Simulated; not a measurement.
Registries of Sc-slab on WS2 (WS2 trigonal-prismatic (1H); layers strained to one cell); energies are over the lowest registry tried, which need not be among these:

A. antiparallel, shifted by (1/3,2/3), started at 2.9 Å; facing Sc over the empty hollows of WS2, second Sc layer over S
B. antiparallel, shifted by (2/3,1/3), started at 2.9 Å; facing Sc over W, second Sc layer over the empty hollows of WS2
C. parallel, no shift, started at 2.9 Å; facing Sc over W, second Sc layer over S

All values below come from PBE+D3(BJ) (plane waves to 420 eV, PAW). Spin–orbit coupling is left out; with elements this heavy it can move edges by tenths of an eV. A dipole correction is on.

**Question.** Order them by energy over the lowest registry, lowest first.

**Answer.** C (0.0 meV/Å²), B (1.6 meV/Å²), A (65.0 meV/Å²)
